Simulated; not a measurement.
Consider CsSnI3 in the cubic perovskite structure (space group Pm-3m, No. 221).

```
CELL_PARAMETERS angstrom
      6.27131     0.00000     0.00000
      0.00000     6.27131     0.00000
      0.00000     0.00000     6.27131
ATOMIC_POSITIONS crystal
  Cs 0.00000 0.00000 0.00000
  Sn 0.50000 0.50000 0.50000
  I  0.50000 0.00000 0.50000
  I  0.00000 0.50000 0.50000
  I  0.50000 0.50000 0.00000
```

Cartesian axes are those of the cell as printed.

Calculations: PBE (PAW, scalar-relativistic without spin-orbit coupling).

Before the change:

The shortest interatomic distance is 3.136 Å and the pressure is 0.11 GPa.

Perturbation: the cell is compressed by 1.20 % along z with no lateral relaxation; the atoms relax in the strained cell.

Question: How does this affect the shortest interatomic distance and pressure?

Answer: The shortest interatomic distance falls by 0.038 Å to 3.098 Å; the pressure (mean of the normal stresses, compression positive) rises by 0.20 GPa to 0.31 GPa.

Whether these cells are dynamically stable was not tested. Many cubic perovskites are stable only at high temperature; tilts and polar distortions were not tested.
